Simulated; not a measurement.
Start of a relaxation of (InP)7/(ZnSe)7 wurtzite (11-20) superlattice on ZnSe (InP and ZnSe held in this type, which need not be the stable form):

```
CELL_PARAMETERS angstrom
      7.01030     0.00000     0.00000
      0.00000     6.64665     0.00000
      0.00000     0.00000    29.23639
ATOMIC_POSITIONS crystal
  In 0.00000 0.00000 0.00000
  P  0.00000 0.37600 0.00000
  In 0.66667 0.50000 0.00000
  P  0.66667 0.87600 0.00000
  In 0.50000 0.00000 0.07363
  P  0.50000 0.37600 0.07363
  In 0.16667 0.50000 0.07363
  P  0.16667 0.87600 0.07363
  In 0.00000 0.00000 0.14727
  P  0.00000 0.37600 0.14727
  In 0.66667 0.50000 0.14727
  P  0.66667 0.87600 0.14727
  In 0.50000 0.00000 0.22090
  P  0.50000 0.37600 0.22090
  In 0.16667 0.50000 0.22090
  P  0.16667 0.87600 0.22090
  In 0.00000 0.00000 0.29453
  P  0.00000 0.37600 0.29453
  In 0.66667 0.50000 0.29453
  P  0.66667 0.87600 0.29453
  In 0.50000 0.00000 0.36816
  P  0.50000 0.37600 0.36816
  In 0.16667 0.50000 0.36816
  P  0.16667 0.87600 0.36816
  In 0.00000 0.00000 0.44180
  P  0.00000 0.37600 0.44180
  In 0.66667 0.50000 0.44180
  P  0.66667 0.87600 0.44180
  Zn 0.50000 0.00000 0.51322
  Se 0.50000 0.37600 0.51322
  Zn 0.16667 0.50000 0.51322
  Se 0.16667 0.87600 0.51322
  Zn 0.00000 0.00000 0.58245
  Se 0.00000 0.37600 0.58245
  Zn 0.66667 0.50000 0.58245
  Se 0.66667 0.87600 0.58245
  Zn 0.50000 0.00000 0.65167
  Se 0.50000 0.37600 0.65167
  Zn 0.16667 0.50000 0.65167
  Se 0.16667 0.87600 0.65167
  Zn 0.00000 0.00000 0.72090
  Se 0.00000 0.37600 0.72090
  Zn 0.66667 0.50000 0.72090
  Se 0.66667 0.87600 0.72090
  Zn 0.50000 0.00000 0.79012
  Se 0.50000 0.37600 0.79012
  Zn 0.16667 0.50000 0.79012
  Se 0.16667 0.87600 0.79012
  Zn 0.00000 0.00000 0.85935
  Se 0.00000 0.37600 0.85935
  Zn 0.66667 0.50000 0.85935
  Se 0.66667 0.87600 0.85935
  Zn 0.50000 0.00000 0.92857
  Se 0.50000 0.37600 0.92857
  Zn 0.16667 0.50000 0.92857
  Se 0.16667 0.87600 0.92857
```

Method: PBE (plane waves to 420 eV, PAW). Spin–orbit coupling is left out. Its k-point mesh 4×4×1, Fermi–Dirac width 0.01 eV.

Held fixed: cell quantities a, b, angles; free forces relaxed under 0.02 eV/Å.

Task: What does it relax into, and how much energy is released?

Result: The energy falls by 1.054 eV, and the end has space group Pmc2_1, which the start had and the run cannot lower.

```
CELL_PARAMETERS angstrom
      7.01030     0.00000     0.00000
      0.00000     6.64665     0.00000
      0.00000     0.00000    29.35989
ATOMIC_POSITIONS crystal
  In 0.99086 0.00486 0.00144
  P  0.01695 0.38368 0.99725
  In 0.67581 0.50486 0.00144
  P  0.64972 0.88368 0.99725
  In 0.49935 0.99678 0.07234
  P  0.51115 0.37844 0.07346
  In 0.16731 0.49678 0.07234
  P  0.15552 0.87844 0.07346
  In 0.99678 0.99830 0.14714
  P  0.01279 0.37912 0.14683
  In 0.66988 0.49830 0.14714
  P  0.65387 0.87912 0.14683
  In 0.49702 0.99798 0.22090
  P  0.51250 0.37878 0.22090
  In 0.16965 0.49798 0.22090
  P  0.15417 0.87878 0.22090
  In 0.99678 0.99830 0.29465
  P  0.01279 0.37912 0.29496
  In 0.66988 0.49830 0.29465
  P  0.65387 0.87912 0.29496
  In 0.49935 0.99678 0.36946
  P  0.51115 0.37844 0.36834
  In 0.16731 0.49678 0.36946
  P  0.15552 0.87844 0.36834
  In 0.99086 0.00486 0.44036
  P  0.01695 0.38368 0.44455
  In 0.67581 0.50486 0.44036
  P  0.64972 0.88368 0.44455
  Zn 0.50422 0.99512 0.51186
  Se 0.49764 0.37053 0.51567
  Zn 0.16245 0.49512 0.51186
  Se 0.16902 0.87053 0.51567
  Zn 0.99693 0.00130 0.58368
  Se 0.00150 0.37458 0.58269
  Zn 0.66974 0.50130 0.58368
  Se 0.66517 0.87458 0.58269
  Zn 0.49979 0.99977 0.65185
  Se 0.50030 0.37410 0.65202
  Zn 0.16687 0.49977 0.65185
  Se 0.16636 0.87410 0.65202
  Zn 0.99958 0.99990 0.72090
  Se 0.00036 0.37417 0.72090
  Zn 0.66708 0.49990 0.72090
  Se 0.66630 0.87417 0.72090
  Zn 0.49979 0.99977 0.78995
  Se 0.50030 0.37410 0.78977
  Zn 0.16687 0.49977 0.78995
  Se 0.16636 0.87410 0.78977
  Zn 0.99693 0.00130 0.85812
  Se 0.00150 0.37458 0.85911
  Zn 0.66974 0.50130 0.85812
  Se 0.66517 0.87458 0.85911
  Zn 0.50422 0.99512 0.92994
  Se 0.49764 0.37053 0.92613
  Zn 0.16245 0.49512 0.92994
  Se 0.16902 0.87053 0.92613
```
